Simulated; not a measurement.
The parent structure is HfO$_{2}$ in the fluorite structure (space group Fm-3m, No. 225; a = 5.098 Å).

(Cell as relaxed with PBE.)

Levels (PAW): PBE (420 eV, no spin-orbit coupling); PBEsol (420 eV, no spin-orbit coupling).

Each level relaxes its own structure.

```json
[
 {"base": "volume per atom", "PBE": "11.04 Å³", "PBEsol": "10.69 Å³"},
 {"base": "lattice parameter a", "PBE": "5.098 Å", "PBEsol": "5.044 Å"},
 {"base": "band gap", "PBE": "3.75 eV", "PBEsol": "3.69 eV"}
]
```

Perturbation: a fraction x = 0.25 of the Hf sites is given to Zr, ordered in a cell of 12 atoms (starting symmetry I4/mmm) and fully relaxed.

| quantity | PBE | PBEsol |
|---|---|---|
| band gap | 3.45 eV | (withheld) |
| shift of the gap caused by the change | -0.29 eV | (withheld) |
| gap character (in this cell's own zone, which can be folded) | indirect, M → Γ | (withheld) |
| shortest interatomic distance | 2.207 Å | (withheld) |
| deviation of the volume from the linear (Vegard-type) interpolation | 0.0 % | (withheld) |

Task: Predict the PBEsol column.

Result: 
- band gap, PBEsol: 3.44 eV
- shift of the gap caused by the change, PBEsol: -0.25 eV
- gap character (in this cell's own zone, which can be folded), PBEsol: direct at M
- shortest interatomic distance, PBEsol: 2.184 Å
- deviation of the volume from the linear (Vegard-type) interpolation, PBEsol: 0.0 %

PBE's band gap lies 0.018 eV above PBEsol's; PBE's shift of the gap caused by the change lies 0.04 eV below PBEsol's; they disagree on the gap character; PBE's shortest interatomic distance lies 0.023 Å above PBEsol's (1.1 %); the two agree on the deviation of the volume from the linear. Neither level is exact; PBEsol is the comparison here, not a measurement.

These are small ordered cells, not random alloys; other orderings at the same x differ. Spin-orbit coupling, missing from the scalar runs, can matter with Hf. Whether these cells are dynamically stable was not tested. This is not the structure that HfO2 has at room temperature and ambient pressure. This is not the structure that ZrO2 has at room temperature and ambient pressure. Labels are those of the standard path for the cell's own space group.
